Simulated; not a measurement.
**Effect of tensor shear ε_yz = −3.00 % on HfSiO4**

Take HfSiO4 (space group I4_1/amd, No. 141; a = 6.645 Å, c = 6.014 Å) as the base. Axes: x, y, z lie along a, b, c of the conventional cell.

One thing is altered: tensor shear ε_yz = −3.00 % (engineering shear γ = -0.0600); the atoms relax in the strained cell.

All numbers come from an electronic-structure code, PBE, PAW, cutoff 420 eV, scalar-relativistic without spin-orbit coupling. Settings: 6×6×6 k-points, 0.05 eV Fermi–Dirac smearing.

| quantity | base | changed | shift |
|---|---|---|---|
| volume per atom | 11.07 Å³ | 11.06 Å³ | -0.01 Å³ |
| shortest interatomic distance | 1.638 Å | 1.625 Å | -0.0137 Å |
| energy relative to the base (free energy F) | 0 meV/atom | +13 meV/atom | +13 meV/atom |
| band gap (an upper bound: an edge found on the path is not a true extremum; both cells) | 5.33 eV | 5.22 eV | -0.11 eV |
| largest internal atomic displacement | – | 0.036 Å | – |
| stress (xx, yy, zz, yz, xz, xy; compression positive) | – | (0.05, 0.79, 0.26, 6.26, 0.00, 0.00) GPa | – |

Cost of the whole job for the changed cell (relaxation, final SCF and bands): roughly 6 core-minutes.

Spin-orbit coupling, missing from the scalar runs, can matter with Hf. Stability against distortions was not tested.
